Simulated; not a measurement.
Surface energy of the (310) surface of fcc Ca in its 1x1 cell, outermost plane spacing 0.87 Å in the ideal cut, worked from total energies, which count from the potentials' own zero.

The numbers are results of PBE (plane waves to 420 eV, PAW), not measurements.

Slab: 13 atoms, 10.5 Å thick at the start (thin: gaps and levels are the slab's own); k 7x5x1, smearing 0.1 eV, dipole-corrected; all atoms relaxed; held to the start's symmetry, so lower structures may exist; no spin, no spin-orbit, no U.

```csv
quantity,value
"slab, Ca13",-23615.9708 eV
"bulk cell, Ca, on the slab's in-plane mesh",-1816.8610 eV
area of one face,48.353 Å²
```

Task: What surface energy follows, as the mean over the slab's two faces?

Result: the slab holds N = 13 bulk cells, so E(slab) − N·E(bulk) = 3.222 eV. Divided by 2A = 96.71 Å² this is 33.3 meV/Å², and with 1 eV/Å² = 16.02 J/m², γ = 0.53 J/m².
